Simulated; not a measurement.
Given:

```
CELL_PARAMETERS angstrom
      0.00000     2.81471     2.81471
      2.81471     0.00000     2.81471
      2.81471     2.81471     0.00000
ATOMIC_POSITIONS crystal
  Al 0.00000 0.00000 0.00000
  As 0.75000 0.75000 0.75000
```

Computed with r2SCAN with spin-orbit coupling, rigid bands (plane waves, PAW). Condition of this run: hydrostatic pressure 2 GPa (the target of the relaxation). How the cell was made: cell and atoms relaxed with r2SCAN, then loaded as said.

Question: Predict the electron conductivity mass (n e² τ/σ) at 300 K, by direction if it differs.

Answer: 0.33 mₑ.

Question: What conductivity effective mass do dilute holes have at 300 K?

Answer: 0.59 mₑ.

Question: And the band gap?

Answer: 1.68 eV at this level; semilocal functionals usually fall short of the measured gap.

Rigid bands, one relaxation time for all states, no polarons.
